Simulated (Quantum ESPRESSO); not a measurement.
## Quantum ESPRESSO run on ZnSnP₂ (I-42d, 8 atoms in the cell): self-consistent single point

Method of the run: PBE, PseudoDojo standard norm-conserving (PBE) pseudopotentials (plane waves; Quantum ESPRESSO).

Input as run:

```fortran
&control
   calculation = 'scf',
   prefix = 'znsnp2',
   outdir = './work',
   pseudo_dir = './',
   tprnfor = .true.,
   tstress = .true.,
/
&system
   ibrav = 0,
   nat = 8,
   ntyp = 3,
   ecutwfc = 85,
   occupations = 'fixed',
   nbnd = 50,
/
&electrons
   conv_thr = 1.0e-11,
   mixing_beta = 0.7,
/
ATOMIC_SPECIES
Zn    65.3800  Zn.upf
Sn   118.7100  Sn.upf
P     30.9738  P.upf
CELL_PARAMETERS angstrom
  -2.8525520000     2.8525520000     5.7199240000
   2.8525520000    -2.8525520000     5.7199240000
   2.8525520000     2.8525520000    -5.7199240000
ATOMIC_POSITIONS crystal
Zn    0.7500000000    0.2500000000    0.5000000000
Zn    0.0000000000    0.0000000000    0.0000000000
Sn    0.2500000000    0.7500000000    0.5000000000
Sn    0.5000000000    0.5000000000    0.0000000000
P     0.3750000000    0.3536200000    0.4786200000
P     0.6463800000    0.1250000000    0.0213800000
P     0.8750000000    0.8963800000    0.5213800000
P     0.1036200000    0.6250000000    0.9786200000
K_POINTS automatic
4 4 4  0 0 0
```

Output, abridged:

```
     Message from routine setup:
     using ibrav=0 with symmetry is DISCOURAGED, use correct ibrav instead
     G-vector sticks info
     --------------------
     sticks:   dense  smooth     PW     G-vecs:    dense   smooth      PW
     Sum        4455    4455   1339               133075   133075   21891

     bravais-lattice index     =            0
     lattice parameter (alat)  =      13.2270  a.u.
     unit-cell volume          =    1256.3597 (a.u.)^3
     number of atoms/cell      =            8
     number of atomic types    =            3
     number of electrons       =        88.00
     number of Kohn-Sham states=           50
     kinetic-energy cutoff     =      85.0000  Ry
     charge density cutoff     =     340.0000  Ry
     scf convergence threshold =      1.0E-11
     mixing beta               =       0.7000
     number of iterations used =            8  plain     mixing
     Exchange-correlation= PBE
                           (   1   4   3   4   0   0   0)

     crystal axes: (cart. coord. in units of alat)
               a(1) = (  -0.407542   0.407542   0.817202 )
               a(2) = (   0.407542  -0.407542   0.817202 )
               a(3) = (   0.407542   0.407542  -0.817202 )

     reciprocal axes: (cart. coord. in units 2 pi/alat)
               b(1) = (  0.000000  1.226867  0.611844 )
               b(2) = (  1.226867  0.000000  0.611844 )
               b(3) = (  1.226867  1.226867  0.000000 )

     ./Zn.upf
     Pseudo is Norm-conserving + core correction, Zval = 20.0
     Using radial grid of 1326 points,  6 beta functions with:

     ./Sn.upf
     Pseudo is Norm-conserving + core correction, Zval = 14.0
     Using radial grid of 1640 points,  8 beta functions with:

     ./P.upf
     Pseudo is Norm-conserving + core correction, Zval =  5.0
     Using radial grid of 1298 points,  6 beta functions with:

     atomic species   valence    mass     pseudopotential
     Zn               20.00    65.38000     Zn( 1.00)
     Sn               14.00   118.71000     Sn( 1.00)
     P                 5.00    30.97380     P ( 1.00)

      8 Sym. Ops. (no inversion) found ( 4 have fractional translation)

   Cartesian axes

     site n.     atom                  positions (alat units)
         1        Zn     tau(   1) = (   0.0000000   0.4075422   0.4086009  )
         2        Zn     tau(   2) = (   0.0000000   0.0000000   0.0000000  )
         3        Sn     tau(   3) = (   0.4075422   0.0000000   0.4086009  )
         4        Sn     tau(   4) = (   0.0000000   0.0000000   0.8172017  )
         5        P      tau(   5) = (   0.1863446   0.2037711   0.2043004  )
         6        P      tau(   6) = (  -0.2037711   0.2211976   0.6129013  )
         7        P      tau(   7) = (   0.2211976   0.2037711   1.0215022  )
         8        P      tau(   8) = (   0.6113133   0.1863446  -0.2043004  )

     number of k points=    13
                       cart. coord. in units 2pi/alat
        k(    1) = (   0.0000000   0.0000000   0.0000000), wk =   0.0312500
        k(    2) = (   0.3067167   0.3067167   0.0000000), wk =   0.1250000
        k(    3) = (  -0.6134334  -0.6134334   0.0000000), wk =   0.0625000
   [... 10 lines left out ...]

     Dense  grid:   133075 G-vectors     FFT dimensions: (  80,  80,  80)

     Initial potential from superposition of free atoms

     starting charge      87.9961, renormalised to      88.0000

     Self-consistent Calculation

     iteration #  1     ecut=    85.00 Ry     beta= 0.70
     Davidson diagonalization with overlap
     ethr =  1.00E-02,  avg # of iterations =  3.8

     Threshold (ethr) on eigenvalues was too large:
     Diagonalizing with lowered threshold

     Davidson diagonalization with overlap
     ethr =  4.25E-04,  avg # of iterations =  2.0

     total energy              =   -1206.90850135 Ry
     estimated scf accuracy    <       0.36922149 Ry

     iteration #  2     ecut=    85.00 Ry     beta= 0.70
     Davidson diagonalization with overlap
     ethr =  4.20E-04,  avg # of iterations =  2.5

     total energy              =   -1207.00917341 Ry
     estimated scf accuracy    <       0.15398228 Ry

     iteration #  3     ecut=    85.00 Ry     beta= 0.70
     Davidson diagonalization with overlap
     ethr =  1.75E-04,  avg # of iterations =  2.0

     total energy              =   -1207.03947618 Ry
     estimated scf accuracy    <       0.00291385 Ry

   [... 7 blocks of this kind left out ...]

     iteration # 11     ecut=    85.00 Ry     beta= 0.70
     Davidson diagonalization with overlap
     ethr =  1.00E-13,  avg # of iterations =  2.0

     total energy              =   -1207.04012357 Ry
     estimated scf accuracy    <          1.3E-11 Ry

     iteration # 12     ecut=    85.00 Ry     beta= 0.70
     Davidson diagonalization with overlap
     ethr =  1.00E-13,  avg # of iterations =  1.0

     End of self-consistent calculation

          k = 0.0000 0.0000 0.0000 ( 16655 PWs)   bands (ev):

  -117.9465-117.9465 -72.1039 -72.1039 -72.0970 -72.0970 -72.0970 -72.0970
   -13.9389 -13.9380 -13.9380 -13.9220 -13.9111 -13.9111 -13.8852 -13.8800
   -13.8767 -13.8717  -4.4739  -2.2038  -2.1809  -2.1809  -0.0885   0.9548
     0.9548   0.9548   1.0402   1.0638   1.1220   1.1979   1.2623   1.2850
     1.2850   1.4614   2.7068   4.1658   4.1658   4.3125   4.3732   5.2419
     5.2419   7.6295   7.6298   7.6298   8.3019   9.1048   9.2734  10.9778
    10.9778  11.1265

          k = 0.3067 0.3067 0.0000 ( 16622 PWs)   bands (ev):

  -117.9465-117.9465 -72.1039 -72.1039 -72.0970 -72.0970 -72.0970 -72.0970
   -13.9398 -13.9369 -13.9325 -13.9237 -13.9149 -13.9142 -13.8825 -13.8784
   -13.8769 -13.8725  -4.0787  -2.6259  -2.5097  -2.2325   0.2655   0.7328
     0.9543   0.9591   1.0854   1.0910   1.1080   1.1155   1.1496   1.2411
     1.3142   1.6380   2.5958   3.8645   4.5473   4.7836   4.9583   5.2492
     5.7647   5.9763   6.5057   7.4103   9.4475   9.5203  10.5358  11.0317
    11.1130  11.4710

   [... 11 blocks of this kind left out ...]

     highest occupied, lowest unoccupied level (ev):     7.6298    8.3019

!    total energy              =   -1207.04012357 Ry
     estimated scf accuracy    <          6.2E-13 Ry

     The total energy is the sum of the following terms:
     one-electron contribution =    -904.19881788 Ry
     hartree contribution      =     481.29740963 Ry
     xc contribution           =    -194.53138304 Ry
     ewald contribution        =    -589.60733228 Ry

     convergence has been achieved in  12 iterations

     Forces acting on atoms (cartesian axes, Ry/au):

     atom    1 type  1   force =    -0.00000000   -0.00000000    0.00000000
     atom    2 type  1   force =     0.00000000    0.00000000    0.00000000
     atom    3 type  2   force =    -0.00000000   -0.00000000    0.00000000
     atom    4 type  2   force =    -0.00000000   -0.00000000   -0.00000000
     atom    5 type  3   force =    -0.00165455    0.00000000    0.00000000
     atom    6 type  3   force =    -0.00000000    0.00165455    0.00000000
     atom    7 type  3   force =     0.00165455    0.00000000    0.00000000
     atom    8 type  3   force =     0.00000000   -0.00165455    0.00000000

     Total force =     0.003309     Total SCF correction =     0.000001

          total   stress  (Ry/bohr**3)                   (kbar)     P=       -0.83
  -0.00000467  -0.00000000  -0.00000000           -0.69       -0.00       -0.00
  -0.00000000  -0.00000467   0.00000000           -0.00       -0.69        0.00
  -0.00000000   0.00000000  -0.00000753           -0.00        0.00       -1.11

   JOB DONE.
```

The run converged in 12 iterations.

The starting cell comes from a database of computed structures (which also holds hypothetical and non-ambient phases and stackings), without a prior relaxation at this level. Its lattice was rescaled by a random factor within 2.5 % of one.

Cost on one core of a shared machine: roughly 10 min.
